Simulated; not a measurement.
Base system: MnP in the zinc blende structure (space group F-43m, No. 216; ferromagnetic; a hypothetical phase, not in the database extracts checked; relaxed with 0.1 eV smearing).

```
MnP
1.0
    0.00000     2.51631     2.51631
    2.51631     0.00000     2.51631
    2.51631     2.51631     0.00000
P Mn
1 1
Cartesian
  1.25816   1.25816   1.25816
  0.00000   0.00000   0.00000
```

Cartesian axes are those of the cell as printed.

Level of theory: PBEsol (PAW; 420 eV plane waves; spin-orbit coupling left out).

For the base:

* **Largest site moment**: 1.26 μB

Now apply this change: the symmetric strain tensor [-0.0177 -0.0054 -0.0059; -0.0054 0.0191 -0.0042; -0.0059 -0.0042 -0.0003], atoms relaxed at fixed cell.

How does this affect the stress and largest site moment?

The stress (xx, yy, zz, yz, xz, xy; compression positive) comes out as (0.0, -0.3, -0.2, -0.3, -0.2, -0.3) GPa; the largest site moment stays essentially unchanged (1.26 μB against 1.27 μB).

Other magnetic orders, which the real material may have, were not ruled out. The shear stresses have the sign that drives the applied shear further instead of restoring the cubic cell, so at this level the zinc blende base is unstable against shear and is held only by its symmetry. Phonons were not tested.
